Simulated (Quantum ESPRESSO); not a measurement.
## A short convergence ladder for Rb (Im-3m, 1 atom in the cell)

```
Rb
1.0
   -2.83347     2.83347     2.83347
    2.83347    -2.83347     2.83347
    2.83347     2.83347    -2.83347
Rb
1
Direct
  0.00000   0.00000   0.00000
```

Base method: LDA (PZ), GBRV 1.5 ultrasoft (LDA) pseudopotentials (plane waves; Quantum ESPRESSO).

Base settings: ecutwfc = 40 Ry; ecutrho = 200 Ry; occupations = smearing; smearing = fermi-dirac; degauss = 0.0073499 Ry; potentials = {Rb: rb_lda_v1.uspp.F.UPF}; K_POINTS = automatic 8 8 8 0 0 0; conv_thr = 1e-11 Ry; mixing_beta = 0.4.

The count of work is k-points × plane waves × bands × iterations; it is no time. Core times come from one kind of shared machine, to one figure; runs under 30 s give none.

**The size of a vacancy's supercell**

On Rb (Im-3m, 2 atoms in the cell), and larger cells.

Steps: 2 x 1 x 1 supercell, one Rb atom taken out, nothing relaxed; 2 x 2 x 1 supercell, one Rb atom taken out, nothing relaxed; and so on, with the mesh thinned in proportion.

Only quantities that move along the ladder and can be compared are tabulated. Atoms and count of work are those of the full cell, before the atom is taken out.

```csv
atoms,unrelaxed vacancy energy (eV),count of work / last,core time / last (rough)
2,0.262,0.37,0.3
4,0.352,0.95,0.6
8,0.401,1.0,1
```

Smallest size that holds the unrelaxed vacancy energy within 0.1 eV of the last step, with all finer ones: 4; the step before is off by 0.14 eV. The last step is itself a small cell, in which the vacancy still sits close to its periodic images, and the energy is still rising there: this doesn't show that 4 or 8 atoms are enough for an isolated vacancy.

On the base run: the starting cell has typed, rounded lattice constants, without a prior relaxation at this level. Its lattice was rescaled by up to half a per cent.
